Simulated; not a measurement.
Data:

```
CELL_PARAMETERS angstrom
      0.00000     2.40464     2.40464
      2.40464     0.00000     2.40464
      2.40464     2.40464     0.00000
ATOMIC_POSITIONS crystal
  As 0.75000 0.75000 0.75000
  B  0.00000 0.00000 0.00000
```

No spin polarisation.

Level of theory: PBE, PAW, cutoff 420 eV, spin-orbit coupling left out. Γ-centred 12×12×12 mesh, Fermi–Dirac width 0.05 eV.

Question: What is the computed electron mass (principal values)?

Answer: 0.22, 0.22, 1.1 mₑ.

Question: Predict the hole mass (degenerate bands, along [100]).

Answer: 0.21, 0.24, 0.24 mₑ.

Masses are band curvatures over ±0.01 Å⁻¹ around the edge. No symmetry-breaking start was tried, so stability is untested.
